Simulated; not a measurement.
A structure of fluorite-type NiSi2 (0 0 1) on silicon (0 0 1), C on 1 of 2 substrate sites at each interface (film strained to the substrate, faces as cut) off equilibrium:

```yaml
crystal:
  lattice:
    - [7.73575, 0.00000, -0.11482]
    - [0.00000, 3.86787, -0.03200]
    - [2.77188, 0.07393, 26.37178]
  atoms:
    - { symbol: Si, position: [0.41133, 0.88876, 0.05395] }
    - { symbol: Si, position: [0.99859, 0.91852, 0.06107] }
    - { symbol: C, position: [0.21430, 0.90734, 0.01817] }
    - { symbol: Si, position: [0.75805, 0.11423, 0.01518] }
    - { symbol: Si, position: [0.67543, 0.42035, 0.15848] }
    - { symbol: Si, position: [0.17993, 0.42190, 0.16242] }
    - { symbol: Si, position: [0.43381, 0.39809, 0.10613] }
    - { symbol: Si, position: [0.94937, 0.42189, 0.11002] }
    - { symbol: Si, position: [0.39910, 0.93005, 0.26463] }
    - { symbol: Si, position: [0.89759, 0.93025, 0.26433] }
    - { symbol: Si, position: [0.16427, 0.92520, 0.21368] }
    - { symbol: Si, position: [0.66248, 0.92460, 0.21127] }
    - { symbol: Si, position: [0.61965, 0.43520, 0.36702] }
    - { symbol: Si, position: [0.11881, 0.43622, 0.36921] }
    - { symbol: Si, position: [0.38362, 0.43282, 0.31638] }
    - { symbol: Si, position: [0.88519, 0.43305, 0.31616] }
    - { symbol: Si, position: [0.35150, 0.93072, 0.47220] }
    - { symbol: Si, position: [0.83089, 0.94742, 0.47262] }
    - { symbol: Si, position: [0.10460, 0.93811, 0.42175] }
    - { symbol: Si, position: [0.60702, 0.93716, 0.41832] }
    - { symbol: C, position: [0.56923, 0.42591, 0.56115] }
    - { symbol: Si, position: [0.06239, 0.52970, 0.56420] }
    - { symbol: Si, position: [0.36032, 0.42950, 0.52245] }
    - { symbol: Si, position: [0.79893, 0.44925, 0.52363] }
    - { symbol: Ni, position: [0.08766, 0.80777, 0.77896] }
    - { symbol: Ni, position: [0.55361, 0.78612, 0.78460] }
    - { symbol: Ni, position: [0.35482, 0.30175, 0.67584] }
    - { symbol: Ni, position: [0.82543, 0.32304, 0.68385] }
    - { symbol: Ni, position: [0.00888, 0.87203, 0.97652] }
    - { symbol: Ni, position: [0.56089, 0.80930, 0.98009] }
    - { symbol: Ni, position: [0.29132, 0.39504, 0.89241] }
    - { symbol: Ni, position: [0.79450, 0.28717, 0.87097] }
    - { symbol: Si, position: [0.82647, 0.81317, 0.73277] }
    - { symbol: Si, position: [0.34150, 0.79882, 0.72758] }
    - { symbol: Si, position: [0.08533, 0.31004, 0.72980] }
    - { symbol: Si, position: [0.56796, 0.29566, 0.73219] }
    - { symbol: Si, position: [0.10484, 0.22068, 0.63820] }
    - { symbol: Si, position: [0.60653, 0.16215, 0.62274] }
    - { symbol: Si, position: [0.87723, 0.80787, 0.63518] }
    - { symbol: Si, position: [0.43114, 0.67787, 0.61202] }
    - { symbol: Si, position: [0.79318, 0.80175, 0.92213] }
    - { symbol: Si, position: [0.29796, 0.88595, 0.94704] }
    - { symbol: Si, position: [0.01610, 0.36341, 0.93058] }
    - { symbol: Si, position: [0.54285, 0.32625, 0.93333] }
    - { symbol: Si, position: [0.07228, 0.31096, 0.83302] }
    - { symbol: Si, position: [0.54000, 0.30081, 0.83409] }
    - { symbol: Si, position: [0.80849, 0.79332, 0.82543] }
    - { symbol: Si, position: [0.30017, 0.84795, 0.83501] }
```

Method: PBE (plane waves to 420 eV, PAW). Spin–orbit coupling is left out; the runs are not spin-polarised. Its k-point mesh 4×7×1, Fermi–Dirac width 0.05 eV.

**Question.** What forces act on the atoms (eV/Å, in the order given), and what is the pressure?

**Answer.** 
```
atom      Fx      Fy      Fz
----  ------  ------  ------
Si1   -0.220   0.208   0.434
Si2    0.353   0.005   0.265
C3    -0.805   0.008   0.419
Si4   -0.335   0.324   0.240
Si5   -0.146   0.017  -0.107
Si6    0.039  -0.018   0.108
Si7    0.152  -0.057   0.165
Si8   -0.065  -0.019   0.298
Si9   -0.017   0.005  -0.003
Si10  -0.012  -0.034  -0.081
Si11   0.004  -0.009   0.010
Si12   0.053  -0.047   0.014
Si13   0.026  -0.046   0.046
Si14   0.015  -0.003   0.011
Si15   0.023  -0.001   0.012
Si16  -0.009  -0.025   0.008
Si17  -0.314  -0.148  -0.301
Si18   0.330  -0.078  -0.267
Si19   0.044  -0.059   0.303
Si20   0.046   0.130  -0.217
C21    0.754  -0.496  -0.391
Si22   0.476  -0.131   0.302
Si23   0.280   0.077   0.357
Si24  -0.768   0.154   0.223
Ni25  -0.641   0.071   0.404
Ni26   0.256   0.397  -0.350
Ni27  -0.267  -0.041   0.646
Ni28   0.163  -0.126   0.033
Ni29   0.237  -0.047  -0.382
Ni30   0.633  -0.078  -0.984
Ni31  -0.156  -0.544  -0.839
Ni32   0.185   0.311   0.751
Si33  -0.072   0.171   0.115
Si34  -0.150  -0.040  -0.387
Si35   0.304   0.105   0.192
Si36  -0.111  -0.090   0.030
Si37   0.212  -0.297  -0.865
Si38   0.225  -0.091  -0.273
Si39  -0.271  -0.136  -0.615
Si40  -0.555   0.946   0.273
Si41  -0.002   0.145   0.417
Si42  -0.051  -0.127  -0.032
Si43  -0.111  -0.272   0.022
Si44   0.111  -0.132   0.072
Si45  -0.061   0.283  -0.380
Si46   0.079   0.074  -0.031
Si47  -0.017  -0.101  -0.092
Si48   0.157  -0.140   0.431
```

Pressure: 0.66 GPa.
